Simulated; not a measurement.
The reference is TiC in the rock salt structure (space group Fm-3m, No. 225; a = 4.333 Å; relaxed with 0.1 eV smearing). Axes: x, y, z lie along the cube axes.

(Cell as relaxed with PBE.)

Levels (PAW, earlier PAW set): PBE (420 eV, no SOC); PBEsol (420 eV, no SOC).

Each level relaxes its own structure.

| base | PBE | PBEsol |
|---|---|---|
| volume per atom | 10.17 Å³ | 9.89 Å³ |
| lattice parameter a | 4.333 Å | 4.293 Å |
| band gap | zero | zero |

The change: tensile biaxial strain of 0.21 % in the plane normal to [001], as in epitaxy on a mismatched substrate; the out-of-plane cell vector and the atoms relax.

```tsv
quantity	PBE	PBEsol
mean in-plane stress (compression positive)	-1.2 GPa	…
volume per atom	10.20 Å³	…
energy relative to the base (free energy F)	+0.2 meV/atom	…
```

**Question.** Predict the PBEsol column.

**Answer.** 
- mean in-plane stress (compression positive), PBEsol: -1.3 GPa
- volume per atom, PBEsol: 9.92 Å³
- energy relative to the base (free energy F), PBEsol: +0.2 meV/atom

PBE's in-plane stress lies 0.1 GPa above PBEsol's; PBE's volume per atom lies 0.28 Å³ above PBEsol's (2.8 %); the two agree on the energy relative to the base. Neither level is exact; PBEsol is the comparison here, not a measurement.

Stability against distortions was not tested. The final runs are not spin-polarised.
